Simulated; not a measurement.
Consider a 16-atom cell of Zn(O,S) started in the wurtzite structure, site fractions O 0.500, S 0.500, short-range order 0.00 in the first shell of the mixed sites (0 is random, a negative value favours unlike neighbours), space group Pca2_1 at the end, an ordered arrangement that its symmetry holds. Its start:

```xyz
16
Lattice="7.1842 0.0000 0.0000 0.0000 6.1178 0.0000 0.0000 0.0000 5.7436" Properties=species:S:1:pos:R:3 pbc="T T T"
Zn     0.2125     1.8696    -0.1561
Zn     3.3556     2.1947     0.1391
Zn     2.0325     5.2536     0.1391
Zn     5.1756     4.9285    -0.1561
Zn     2.0325     0.8642     3.0109
Zn     5.1756     1.1893     2.7157
Zn     3.3556     3.9231     3.0109
Zn     0.2125     4.2482     2.7157
S      0.1324     1.9694     2.1659
O      3.4437     2.0802     2.1702
O      1.9444     5.1391     2.1702
S      5.2558     5.0283     2.1659
O      1.9444     0.9787     5.0420
S      5.2558     1.0895     5.0377
O      3.4437     4.0376     5.0420
S      0.1324     4.1484     5.0377
```

The mixing enthalpy is taken against the end members in the wurtzite type (which need not be the stable form of ZnS), relaxed in the same cell and mesh.

All values below come from PBE (plane waves to 420 eV, PAW). No spin–orbit coupling; PBE gaps are too small against experiment. Its k-point mesh 3×4×4, Fermi–Dirac width 0.01 eV.

```
end member  weight  volume per atom (Å³)  PBE gap (eV)
----------  ------  --------------------  ------------
ZnO          0.500                 12.33          0.74
ZnS          0.500                 20.18          2.08
```

Question: Predict the alloy's volume, bond lengths, mixing enthalpy and gap.

Answer: 
```
Quantity                                                                                          Result
----------------------------------------------------------  --------------------------------------------
volume per atom                                                                                 15.74 Å³
O–Zn bonds                                                  2.032 Å on average, from 2.010 to 2.046 (16)
S–Zn bonds                                                  2.339 Å on average, from 2.328 to 2.348 (16)
mixing enthalpy per site of the mixed sublattice                                                 120 meV
departure of the mean lattice parameter from Vegard's line                                        -0.4 %
PBE gap over the mesh and listed points off it                                                   1.27 eV
gap bowing from this cell (PBE)                                                                   0.6 eV
```
